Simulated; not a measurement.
Effective masses and thermopower of AlAs under load (space group I-4m2)

```
CELL_PARAMETERS angstrom
      0.00000     2.86362     2.76492
      2.86362     0.00000     2.76492
      2.86362     2.86362     0.00000
ATOMIC_POSITIONS crystal
  Al 0.00000 0.00000 0.00000
  As 0.75000 0.75000 0.75000
```

These are r2SCAN with spin-orbit coupling, rigid bands (plane waves, PAW) values and carry that method's errors. Condition of this run: uniaxial stress zz = 2 GPa (compression positive) (the target of the relaxation). How the cell was made: cell and atoms relaxed with r2SCAN, then loaded as said.

```json
{
  "band_gap": "1.52 eV",
  "electron conductivity mass (300 K, dilute)": "0.27 (x), 0.27 (y), 0.86 (z) mₑ",
  "hole conductivity mass (300 K, dilute)": "0.56 (x), 0.56 (y), 0.35 (z) mₑ",
  "effective density of states N_c (300 K)": "6.2e18 cm⁻³",
  "effective density of states N_v (300 K)": "7.2e18 cm⁻³",
  "density_of_states_mass_electrons": "0.39 mₑ",
  "density_of_states_mass_holes": "0.44 mₑ",
  "Seebeck coefficient, n-type 1e19 cm⁻³, 300 K": "-186 μV/K",
  "best n-type power factor at 300 K for τ = 10 fs (best axis; densities from 1e16 to 1e21 cm⁻³ tried, whether or not they can be reached)": "6.9 μW/(cm·K²) at 3e20 cm⁻³",
  "Seebeck coefficient, p-type 1e19 cm⁻³, 300 K": "238 μV/K",
  "best p-type power factor at 300 K for τ = 10 fs (best axis; densities from 1e16 to 1e21 cm⁻³ tried, whether or not they can be reached)": "10.5 μW/(cm·K²) at 3e20 cm⁻³"
}
```

Rigid bands; masses and Seebeck coefficients take one relaxation time τ for all states and one kind of carrier; polarons and phonon drag are left out.
